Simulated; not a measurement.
## (Sb,As): AsSb

A 32-atom cell of (Sb,As) started in the arsenic (A7) type structure, site fractions Sb 0.500, As 0.500, short-range order 0.00 among the nearest mixed sites of the first mixed sublattice (0 is random, a negative value favours unlike neighbours), space group P1 at the end.

Level of theory: PBE+D3(BJ) (plane waves to 420 eV, PAW). Scalar-relativistic, without spin–orbit coupling; with elements this heavy it can move edges by tenths of an eV. Its k-point mesh 4×4×4, Fermi–Dirac width 0.05 eV.

- volume per atom: 25.47 Å³
- As–Sb bonds (within 1.22 times the sum of covalent radii): 2.814 Å on average, from 2.712 to 3.091 (32)
- Sb–Sb bonds (within 1.22 times the sum of covalent radii): 3.053 Å on average, from 2.882 to 3.283 (24)
- As–As bonds (within 1.22 times the sum of covalent radii): 2.559 Å on average, from 2.543 to 2.583 (12)
- the As–Sb and Sb–Sb counts and averages also take in some longer contacts between neighbouring layers, so the short covalent bonds within the layers are shorter than these two averages
- check of the structure type: not passed: over a tenth of the atoms count other neighbours than the ideal type within 1.2 times their shortest bond (scaled by covalent radii), so no mixing enthalpy is given

```
CELL_PARAMETERS angstrom
      8.09933     4.66543     3.55320
     -8.14185     4.70141     3.59999
      0.00991    -9.35932     3.56726
ATOMIC_POSITIONS crystal
  As 0.22848 0.46436 0.97915
  Sb 0.23754 0.74166 0.74161
  Sb 0.23931 0.99031 0.47405
  Sb 0.47805 0.23491 0.98893
  Sb 0.22869 0.22770 0.22891
  Sb 0.48902 0.47280 0.74038
  As 0.48430 0.73480 0.46482
  As 0.73238 0.98413 0.98837
  As 0.47309 0.98084 0.23191
  As 0.73233 0.22699 0.71581
  Sb 0.72563 0.48502 0.48284
  Sb 0.98403 0.73701 0.99984
  As 0.72599 0.72046 0.23145
  Sb 0.98441 0.00145 0.73742
  As 0.98308 0.22252 0.48259
  Sb 0.98938 0.48668 0.22689
  As 0.77213 0.03300 0.51778
  Sb 0.76873 0.25381 0.26522
  As 0.76060 0.52528 0.02938
  Sb 0.00548 0.76457 0.50468
  Sb 0.75553 0.76827 0.76640
  As 0.01168 0.02402 0.27102
  As 0.02316 0.26964 0.01164
  Sb 0.27459 0.52094 0.50828
  Sb 0.01185 0.50127 0.76818
  As 0.28179 0.77390 0.26730
  As 0.27232 0.01024 0.02538
  As 0.52553 0.26130 0.52357
  As 0.26127 0.26813 0.77438
  As 0.51821 0.53033 0.26654
  Sb 0.51732 0.76985 0.02310
  Sb 0.52412 0.01381 0.76217
```
